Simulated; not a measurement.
**How the equilibrium lattice constant a of fluorite SrF2 moves with the method**

No measured value is used here.

```tsv
level (code)	value (Å)
LDA	[?]
PBE	5.857
PBE-D4	5.827
HSE06	5.811
Hartree–Fock	5.878
```

### Question
What belongs in the gaps?

### Answer

- LDA, value (Å): 5.663

Cutoffs and k meshes differ between the levels. The program's density-functional and Hartree–Fock values are scalar-relativistic unless marked +SOC, with PAW data made under PBE.
